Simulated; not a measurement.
Take SiO2 (space group P3_121, No. 152; a = 4.9213 Å, c = 5.4171 Å) as the base.

Structures relaxed with r2SCAN (PAW; 500 eV plane waves; no SOC).

Base:

Simulated powder pattern, Co Kα, λ = 1.79026 Å (kinematic, ideal powder, no thermal factors, no anomalous dispersion; the 8 strongest lines at most, above 2 %, up to 2θ = 90°):

```json
[
 {"2θ (°)": "24.25", "I/Imax (%)": "20", "hkl": "(100)"},
 {"2θ (°)": "31.00", "I/Imax (%)": "100", "hkl": "(101)"},
 {"2θ (°)": "42.66", "I/Imax (%)": "7.6", "hkl": "(110)"},
 {"2θ (°)": "46.10", "I/Imax (%)": "7.6", "hkl": "(012)"},
 {"2θ (°)": "58.88", "I/Imax (%)": "13", "hkl": "(112)"},
 {"2θ (°)": "70.86", "I/Imax (%)": "10.0", "hkl": "(211)"},
 {"2θ (°)": "80.56", "I/Imax (%)": "6.6", "hkl": "(212)"},
 {"2θ (°)": "81.05", "I/Imax (%)": "7.8", "hkl": "(023)"}
]
```

The change: Mg takes the place of Si on all its sites; the structure is relaxed again.

After the change:

Simulated powder pattern, Co Kα, λ = 1.79026 Å (kinematic, ideal powder, no thermal factors, no anomalous dispersion; the 8 strongest lines at most, above 2 %, up to 2θ = 90°):

```
2θ (°)  d (Å)  I/Imax (%)    hkl
------  -----  ----------  -----
34.96   2.980          93  (101)
38.42   2.720         100  (110)
52.91   2.009          44  (021)
60.33   1.781          37  (012)
67.26   1.616          36  (211)
69.49   1.571          51  (300)
73.84   1.490          14  (202)
86.46   1.307          20  (122)
```

The indices refer to each structure's own conventional cell; one index is shown for lines that coincide.

Stability against distortions was not tested. As relaxed here, MgO2 is a hypothetical phase, not in the database extracts checked. MgO2 changed shape or symmetry markedly on relaxing and may have left the parent's structure type.
